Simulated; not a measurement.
Take PtS2 in the CdI2 type structure (space group P-3m1, No. 164; a = 3.560 Å, c = 4.382 Å; layered, but at this level the layers are pulled much closer together than in real PtS2 and the crystal is metallic, where real PtS2 is a semiconductor; relaxed with 0.1 eV smearing) as the base. Axes: x lies along a and z along c of the hexagonal cell.

Computed with PBEsol-D3(BJ) (PAW, no spin-orbit coupling), earlier PAW set.

Now apply this change: biaxial strain +3.82 %, plane normal [001], relaxed out of plane (Cartesian); in-plane vectors clamped, the third vector and the atoms free.

**Question.** How does this affect the out-of-plane strain?

**Answer.** The out-of-plane strain is -3.99 %.

No phonon test of stability was made. All final runs are without spin polarisation.
